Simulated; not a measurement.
A structure of hcp Zr (1 1 0) on anatase TiO2 (0 0 1) (film strained to the substrate, started from cuts of the bulks and a machine-learned relaxation; slabs Ti14O32 and Zr12, which can lie off the formulas) off equilibrium:

```xyz
58
Lattice="5.3723 0.0000 0.0196 0.0000 5.3723 0.0202 1.4602 -1.6806 27.7587" Properties=species:S:1:pos:R:3 pbc="T T T"
Ti     4.1536     1.3557     1.9851
Ti     1.3904     3.9781     1.9747
Ti     2.6911     2.7225     9.2872
Ti     5.3839     0.0416     9.2870
O      3.6489     0.8733    -0.1108
O      1.8999     4.4918    -0.0924
O      2.5339     0.2164     2.2611
O      5.4971     2.6310     1.1710
O      2.8675     2.7796     1.4816
O      5.3468    -0.1090     1.4708
O      4.1183     1.4205     3.8880
O      1.2800     3.9910     3.8781
Ti     1.3890     1.3636     6.8544
Ti     4.0009     4.1216     6.8828
Ti     2.6650     0.0469     4.3429
Ti     5.3536     2.7355     4.6025
O      1.3531     1.3704     4.7926
O      3.9869     4.0768     4.7731
O      2.6907     2.7402     7.2589
O      5.3811     0.0521     7.2576
O      2.7006     0.0565     6.3856
O      5.3745     2.7469     6.4669
O      1.3879     1.3465     8.8423
O      3.9984     4.1103     8.8594
Ti     4.0339     1.3813    11.7158
Ti     1.3492     4.0677    11.7180
O      4.0671     1.4144     9.6973
O      1.3164     4.0382     9.6990
O      2.7128     0.0131    12.1135
O      5.3503     2.7467    12.1526
O      2.6733     2.7066    11.2834
O      5.3966     0.0590    11.2828
O      4.0080     1.3872    13.7208
O      1.3311     4.0723    13.7261
Ti     1.2861     1.3809    16.4267
Ti     3.9793     4.0843    16.5890
Ti     2.6886     0.0237    14.1335
Ti     5.3343     2.7467    14.1443
O      1.3144     1.3875    14.5244
O      4.0157     4.0711    14.5984
O      2.6056     2.6507    17.0893
O      5.4310     0.0202    17.0840
O      2.6768     0.0347    16.1494
O      5.3053     2.7042    16.2079
O      1.5415     0.9696    19.6300
O      3.6070     4.5210    18.7765
Zr     5.6680    -0.6199    19.1587
Zr     2.8887     2.6027    19.2153
Zr     3.0529    -0.1750    20.8962
Zr     5.5293     2.1620    21.0191
Zr     5.7625    -0.4922    22.6301
Zr     2.7965     2.4951    22.6318
Zr     3.1412    -0.2807    24.2378
Zr     5.4133     2.2891    24.2918
Zr     5.9002    -0.2923    25.7940
Zr     2.6515     2.2928    25.7828
Zr     3.0421    -0.4813    28.0685
Zr     5.4776     2.4217    27.8429
```

These are PBE (plane waves to 420 eV, PAW) values and carry that method's errors. Spin–orbit coupling is left out; the runs are not spin-polarised. Its k-point mesh 5×5×1, Fermi–Dirac width 0.05 eV.

Q: What forces act on the atoms (eV/Å, in the order given), and what is the pressure?

A: 
```tsv
atom	Fx	Fy	Fz
Ti1	-0.380	-0.040	0.183
Ti2	0.072	0.366	0.213
Ti3	-0.002	-0.002	0.062
Ti4	-0.018	0.007	0.056
O5	0.411	0.363	0.556
O6	-0.314	-0.520	0.469
O7	0.102	-0.176	0.226
O8	0.185	-0.177	-0.272
O9	-0.153	-0.193	-0.299
O10	0.150	0.109	-0.300
O11	0.112	0.057	-0.034
O12	-0.002	-0.097	0.010
Ti13	-0.130	0.099	0.185
Ti14	0.113	-0.105	0.268
Ti15	0.006	0.067	-0.170
Ti16	0.050	-0.039	0.215
O17	0.062	-0.045	0.066
O18	-0.009	0.054	0.062
O19	-0.030	-0.013	-0.013
O20	-0.002	0.012	-0.032
O21	-0.021	0.014	-0.355
O22	0.001	0.003	-0.041
O23	0.015	0.029	-0.168
O24	-0.006	-0.021	-0.152
Ti25	-0.005	-0.011	-0.231
Ti26	-0.008	0.014	-0.233
O27	-0.037	0.008	0.076
O28	0.020	-0.007	0.085
O29	-0.038	0.000	0.243
O30	0.022	-0.006	0.228
O31	-0.014	0.022	0.006
O32	0.000	-0.015	0.028
O33	-0.018	0.004	0.099
O34	-0.012	0.011	0.098
Ti35	-0.044	-0.066	-0.637
Ti36	-0.240	0.218	-0.091
Ti37	0.079	-0.050	-0.458
Ti38	-0.066	0.054	-0.380
O39	-0.007	-0.003	0.601
O40	-0.055	0.049	0.339
O41	0.206	-0.087	0.652
O42	0.219	-0.312	0.589
O43	-0.162	0.142	-0.163
O44	0.108	-0.055	-0.164
O45	0.360	-0.027	-0.234
O46	0.169	-0.510	-0.298
Zr47	-0.650	0.899	-0.168
Zr48	-0.280	-0.102	-0.168
Zr49	0.236	0.267	0.157
Zr50	0.241	-0.597	-0.544
Zr51	0.021	-0.024	0.287
Zr52	-0.074	0.115	0.214
Zr53	0.780	-0.121	-0.431
Zr54	-0.661	0.224	-0.024
Zr55	-0.682	-0.458	-0.017
Zr56	0.540	0.462	0.092
Zr57	0.064	-0.279	-0.339
Zr58	-0.224	0.487	0.052
```

Pressure: -0.59 GPa.
